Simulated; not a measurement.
## PbSe: energy against volume

PbSe (rock salt, Fm-3m, 28.395 Å³/atom at rest, cube axes along x, y and z) under an equal strain ε along all three axes. PBEsol in a plane-wave DFT program (PAW, default set), 420 eV, 9×9×9 Γ-centred mesh, Fermi-Dirac smearing 0.05 eV; ions are relaxed within the symmetry of each cell.

Here V stands for volume and E for E less E0.

| volume (Å³/atom) | E less E0 (meV/atom) | pressure (GPa) |
|---|---|---|
| 26.725 | 18.25 | 3.70 |
| 27.136 | 10.10 | 2.67 |
| 27.552 | 4.41 | 1.72 |
| 27.971 | 1.09 | 0.83 |
| 28.395 | 0.00 | 0.00 |
| 28.823 | 1.05 | -0.77 |
| 29.255 | 4.12 | -1.49 |
| 29.692 | 9.12 | -2.16 |
| 30.133 | 15.94 | -2.79 |
| 31.028 | ? | ? |

Fit E of the 9 rows that show it with the third-order Birch-Murnaghan form, a cubic in V^(-2/3). With u = V^(-2/3) - 0.1075, the rows have u = 0.0043720, 0.0032396, 0.0021220, 0.0010246, -0.0000585, -0.0011248, -0.0021746, -0.0032106, -0.0042306. Least squares gives E = 0.008 + 108.9·u + 922676·u² + 1572698·u³. Residuals (row less fit): -0.002, 0.002, 0.001, 0.000, -0.005, -0.001, 0.002, 0.003, -0.002; standard error 0.003 (degrees of freedom: 5). Its minimum lies at u = -0.0000590, so V0 = (0.1074410)^(-3/2) = 28.40. There d²E/du² = 1845000 and d³E/du³ = 9436000, so B0 = (4/9) × 28.40^(-7/3) × 1845000 × 0.160218 = 53.4 GPa (the last factor turns the table's units into GPa).

Task: What does the fit predict for E at V = 31.028, and how far is the calculated value from it?

Result: u = -0.0062261, so E = 0.008 + 108.9 × (-0.0062261) + 922676 × (-0.0062261)² + 1572698 × (-0.0062261)³ = 34.717 meV/atom. The calculation gives 34.70 meV/atom, 0.017 meV/atom below the prediction (0.0 % of the range of E in the table). The row lies outside the fitted rows, so this is an extrapolation. The fitted rows scatter only by rounding.

This level, without spin-orbit coupling, leaves no gap over 0.05 eV at ε = -1.50 % (27.136 Å³/atom), where the mesh may be coarse. Other structures, which can take over under pressure, weren't tried. Rows are the converged runs of the series near zero and its far end; series whose fitted rows scatter by over a few per cent of the range, as at a crossing or softening among them, aren't shown in this form.
